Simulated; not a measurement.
## A computed series for ZnO: response to strain

Base system: ZnO in the wurtzite structure (space group P6_3mc, No. 186; a = 3.2796 Å, c = 5.2933 Å). Axes: x lies along a and z along c of the hexagonal cell.

Strains are applied to the cell and any free atomic positions relax; under stress the whole cell relaxes.

The values are results of PBE, without spin-orbit coupling, not measurements.

```csv
variant,volume per atom,band gap,electron mass
base,12.33 Å³,0.74 eV,0.14 mₑ (at Γ)
isotropic strain +5.34 %,14.41 Å³,0.50 eV,0.096 mₑ (at Γ)
uniaxial strain ε_xx = −3.46 %,11.90 Å³,0.73 eV,"0.14 mₑ along x, 0.15 mₑ along y, 0.14 mₑ along z (at Γ)"
uniaxial strain ε_yy = +0.73 %,12.42 Å³,0.73 eV,0.13 mₑ (at Γ)
"uniaxial stress, 1 GPa tension along x",12.36 Å³,0.73 eV,0.14 mₑ (at Γ)
```

Masses are band curvatures over ±0.01 Å⁻¹ around the edge. Beyond what the load breaks, stability against distortions was not tested.
